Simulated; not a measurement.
**A computed series for MgS: response to strain**

The parent structure is MgS in the rock salt structure (space group Fm-3m, No. 225).

```
CELL_PARAMETERS angstrom
      0.00000     2.60152     2.60152
      2.60152     0.00000     2.60152
      2.60152     2.60152     0.00000
ATOMIC_POSITIONS crystal
  Mg 0.00000 0.00000 0.00000
  S  0.50000 0.50000 0.50000
```

Strains are applied to the cell and any free atomic positions relax.

Computed with Kohn–Sham DFT with the r2SCAN functional, run with PAW and 500 eV plane waves, scalar-relativistic without spin-orbit coupling.

Notes on the quantities. energy relative to the base: free energy F.

```json
[
 {"variant": "base", "pressure": "0.00 GPa", "electron mass": "0.53 mₑ along k, 0.31 mₑ across (at X)", "energy relative to the base": "0 meV/atom", "smallest direct gap": "4.64 eV", "band gap": "3.46 eV"},
 {"variant": "isotropic strain −3.00 %", "pressure": "8.77 GPa", "electron mass": "0.54 mₑ along k, 0.30 mₑ across (at X)", "energy relative to the base": "+39 meV/atom", "smallest direct gap": "5.46 eV", "band gap": "3.65 eV"},
 {"variant": "isotropic strain −2.50 %", "pressure": "7.06 GPa", "electron mass": "0.54 mₑ along k, 0.30 mₑ across (at X)", "energy relative to the base": "+27 meV/atom", "smallest direct gap": "5.31 eV", "band gap": "3.62 eV"},
 {"variant": "isotropic strain −2.00 %", "pressure": "5.47 GPa", "electron mass": "0.53 mₑ along k, 0.30 mₑ across (at X)", "energy relative to the base": "+17 meV/atom", "smallest direct gap": "5.17 eV", "band gap": "3.59 eV"},
 {"variant": "isotropic strain −1.50 %", "pressure": "3.97 GPa", "electron mass": "0.53 mₑ along k, 0.30 mₑ across (at X)", "energy relative to the base": "+9.3 meV/atom", "smallest direct gap": "5.03 eV", "band gap": "3.56 eV"},
 {"variant": "isotropic strain −1.00 %", "pressure": "2.56 GPa", "electron mass": "0.53 mₑ along k, 0.30 mₑ across (at X)", "energy relative to the base": "+4.1 meV/atom", "smallest direct gap": "4.90 eV", "band gap": "3.53 eV"},
 {"variant": "isotropic strain −0.50 %", "pressure": "1.24 GPa", "electron mass": "0.50 mₑ along k, 0.30 mₑ across (at X)", "energy relative to the base": "+1.0 meV/atom", "smallest direct gap": "4.77 eV", "band gap": "3.49 eV"}
]
```

Effective masses come from finite differences of ±0.01 Å⁻¹, and the dip to 0.50 mₑ along k at −0.50 % is numerical scatter, not a response to strain. Along k means along the line from Γ to the band edge. Stability against distortions was not tested.
